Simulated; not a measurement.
Start of a relaxation of MnP-type NiSi (1 0 0) on silicon (1 1 1) (film strained to the substrate, faces as cut), prepared with a machine-learned potential:

```xyz
58
Lattice="6.6994 0.0000 -0.0775 -3.3497 5.8018 0.1451 -0.0494 -1.5862 23.9393" Properties=species:S:1:pos:R:3 pbc="T T T"
Si    -3.2824     5.5855     1.4798
Si     3.3944     1.8640     1.3550
Si    -0.0048     3.6657     1.4251
Si    -2.1543     3.7140     0.4542
Si     1.0918     5.6706     0.8795
Si     1.1557     1.7630     0.6197
Si    -0.9649     1.6459     4.5746
Si     2.3779     3.5949     4.5765
Si    -0.9652     5.5260     4.6425
Si    -3.2011     5.5334     3.8706
Si     3.4834     1.6944     3.7427
Si     0.1243     3.5942     3.8107
Si    -2.0176     3.5073     7.7753
Si     4.6796    -0.3643     7.6374
Si     1.3238     1.5688     7.7046
Si    -0.9179     1.5873     6.9429
Si     2.4325     3.5239     6.9445
Si     2.4339    -0.3437     6.8681
Si     0.2803    -0.4819    10.8656
Si     3.5888     1.4922    10.8146
Si     0.2790     3.4327    10.9321
Si    -1.9672     3.4350    10.1422
Si     4.7287    -0.4299    10.0103
Si     1.3529     1.4988    10.0722
Si    -0.8309     1.2618    13.5673
Si     2.5650     3.2784    14.3563
Si     2.5883    -0.5230    14.1035
Si     0.3901    -0.7031    13.2916
Si     3.5646     1.4159    13.1665
Si     0.3412     3.3005    13.3181
Ni     1.3941     3.9956    17.9725
Ni    -0.3033     1.1346    18.0004
Ni     0.6874     4.1206    15.5112
Ni    -0.8418     1.8522    15.6346
Ni     3.1465     1.3040    15.4928
Ni    -2.2476     4.1375    15.5954
Ni     2.4972     1.3852    18.1197
Ni    -2.5985     4.4468    18.1477
Si     2.7244    -0.6297    16.9360
Si     4.3741     2.3472    17.1441
Si     5.9619    -0.4864    16.2606
Si     1.2044     2.1167    16.4467
Ni     1.7027     3.6678    22.8026
Ni    -0.2496     1.3540    23.0849
Ni     0.8721     4.2339    20.4898
Ni    -0.8573     1.4609    20.4992
Ni     3.0840     0.8476    20.5968
Ni    -1.8745     4.0544    20.7001
Ni     2.6086     1.1371    23.1257
Ni     0.8679    -1.5458    23.0865
Si     3.0433    -0.9641    22.2509
Si     4.3849     2.2137    21.9380
Si     1.0320     0.2639    19.6128
Si     2.8321     3.1635    19.6391
Si     6.1817    -0.5796    21.4646
Si     1.1863     2.0222    21.4351
Si     4.4643     0.2472    18.8778
Si    -0.5955     3.2495    18.9584
```

All values below come from PBE (plane waves to 420 eV, PAW). No spin–orbit coupling; the runs are not spin-polarised. Its k-point mesh 5×5×1, Fermi–Dirac width 0.05 eV.

Held fixed: cell quantities a, b, gamma; free forces relaxed under 0.04 eV/Å.

Q: What does it relax into, and how much energy is released?

A: The energy falls by 0.997 eV, and the end has space group P1.

```xyz
58
Lattice="6.6993 0.0001 -0.0824 -3.3493 5.8011 0.1770 -0.0623 -1.4722 24.3520" Properties=species:S:1:pos:R:3 pbc="T T T"
Si    -3.1713     5.6123     1.7195
Si     3.4910     1.8296     1.4725
Si     0.1510     3.6919     1.6239
Si    -2.0347     3.7136     0.6738
Si     1.2632     5.6644     1.0033
Si     1.2373     1.7806     0.7130
Si    -0.9113     1.6850     4.6977
Si     2.4392     3.6510     4.7509
Si    -0.8605     5.5904     4.8357
Si    -3.0885     5.5721     4.0860
Si     3.5399     1.7683     3.8616
Si     0.1872     3.6410     3.9964
Si    -1.9595     3.5533     7.9220
Si     4.7355    -0.2894     7.7946
Si     1.3524     1.6310     7.8519
Si    -0.8743     1.6364     7.0608
Si     2.4768     3.5891     7.1235
Si     2.4978    -0.2757     7.0290
Si     0.3317    -0.4279    10.9845
Si     3.5927     1.5752    10.9442
Si     0.3280     3.5380    11.0790
Si    -1.9166     3.4917    10.2921
Si     4.7798    -0.3301    10.1589
Si     1.3613     1.5757    10.2232
Si    -0.7808     1.4225    13.9149
Si     2.5460     3.3878    14.4763
Si     2.5297    -0.4266    14.2073
Si     0.3337    -0.5660    13.3622
Si     3.6253     1.4987    13.3054
Si     0.3446     3.4439    13.4596
Ni     1.3072     4.0401    18.2943
Ni    -0.3660     1.2232    18.4142
Ni     0.6807     4.2704    15.7995
Ni    -0.9134     1.6488    16.0726
Ni     3.1887     1.4002    15.6718
Ni    -2.2093     4.0417    15.8945
Ni     2.3975     1.4312    18.3720
Ni    -2.6184     4.5187    18.4712
Si     2.6670    -0.5521    17.1330
Si     4.3209     2.3928    17.4855
Si     6.0038    -0.5234    16.4760
Si     1.1574     2.1672    16.6143
Ni     1.3566     3.9162    23.1884
Ni    -0.2377     1.1917    23.3847
Ni     0.7630     4.3490    20.8398
Ni    -0.9198     1.4865    20.8887
Ni     3.0314     1.0842    20.9040
Ni    -2.0125     4.0394    21.0623
Ni     2.5012     1.3712    23.4247
Ni     0.6604    -1.5434    23.5165
Si     2.7756    -0.7736    22.5902
Si     4.4362     2.2220    22.5106
Si     1.0085     0.3483    20.0038
Si     2.7106     3.2544    19.9452
Si     6.1005    -0.6090    21.7823
Si     1.1209     2.1726    21.8076
Si     4.3750     0.3280    19.1663
Si    -0.6805     3.3265    19.3017
```
